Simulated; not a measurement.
A set of related cells and their band gap.

Cell A: SiO2 (rutile, P4₂/mnm), 6 atoms in the cell, k-point mesh 12×8×8 on the run's own vectors.
Space group P4₂/mnm (No. 136); a = b = 4.236 Å, c = 2.690 Å, α = β = γ = 90.00°

```csv
atom,site,symmetry,x,y,z
Si,2a,m.mm,0.0000,0.0000,0.0000
O,4f,m.2m,0.3070,0.3070,0.0000
```

Cell B: SnO2 (rutile, P4₂/mnm), 6 atoms in the cell, k-point mesh 10×8×8 on the run's own vectors.
```xyz
6
Lattice="0.0000 0.0000 3.2380 4.8274 0.0000 0.0000 0.0000 4.8274 0.0000" Properties=species:S:1:pos:R:3 pbc="T T T"
Sn     0.0000     0.0000     0.0000
Sn     2.4137     2.4137     1.6190
O      1.4801     1.4801     0.0000
O      0.9336     3.8938     1.6190
O      3.3473     3.3473     0.0000
O      3.8938     0.9336     1.6190
```

All numbers come from an electronic-structure code, plane waves with PAW, its PAW set soft_1, cutoff 420 eV, 500 eV for r2SCAN. The structures are at rest with PBE; other levels are single points on them. HSE06 runs on coarser k-point meshes, which give the PBE gaps of the finer ones within 0.03 eV. Neutral cells; Fermi-Dirac smearing of at most 0.05 eV in the solids, energies taken to zero width. The lattices are those relaxed with PBE, so at other levels the solids can be strained, which adds to the spread. No structure search was made; lower ones may exist. The runs are scalar-relativistic, without spin-orbit coupling. A dispersion term ran beside these levels; it doesn't touch the electrons. Gaps are highest filled to lowest empty Kohn-Sham level on the run's k-point mesh, states of defects and surfaces included; edges off the mesh make the true gap smaller, and under 0.08 eV counts as none; a gap is called direct where the least direct separation is within 0.02 eV of it.

### Question
Give the band gap (eV) at the level HSE06, cell by cell.

### Answer
```tsv
system	HSE06
A	7.12
B	2.38
```

With HSE06 the value of A exceeds that of B by 4.74 eV.

### Question
Does the picture change with the functional?

### Answer
```csv
cell,PBE,r2SCAN
A,5.05 (direct),5.99 (direct)
B,0.68 (direct),1.34 (direct)
```

With PBE the value of A exceeds that of B by 4.37 eV. With r2SCAN the value of A exceeds that of B by 4.65 eV.
